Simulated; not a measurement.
The reference is Mg₂Ge in the anti-fluorite structure (space group Fm-3m, No. 225; a = 6.4212 Å).

Levels (PAW, earlier PAW set): PBE (420 eV, scalar-relativistic without spin-orbit coupling); PBE+SOC (420 eV, noncollinear with spin-orbit coupling).

The geometry is relaxed with PBE.

- PBE lowest conduction level above the VBM at special points = X 0.17 eV; K 0.70 eV; U 0.70 eV; L 0.94 eV
- PBE valence-band top at Γ = 0.00, 0.00, 0.00 eV
- PBE width of the top valence band = 2.66 eV
- PBE gap character = indirect, Γ → X

With PBE+SOC at the same geometry, the lowest conduction level above the VBM at special points becomes X 0.10 eV; K 0.64 eV; U 0.64 eV; L 0.87 eV (PBE: X 0.17 eV; K 0.70 eV; U 0.70 eV; L 0.94 eV); the valence-band top at Γ (three highest Kramers pairs, from the VBM) becomes 0.00, 0.00, -0.19 eV (PBE: 0.00, 0.00, 0.00 eV); the width of the top valence band goes up by 0.06 eV, from 2.66 eV to 2.72 eV; the gap character remains indirect, Γ → X. The threefold valence maximum splits by Δso ≈ 0.19 eV.

Single points use the geometry relaxed with PBE. Differences between runs with and without spin-orbit coupling are approximate. Stability against distortions was not tested. A zero or small gap of Mg2Ge can be the functional's error rather than a property of the material.
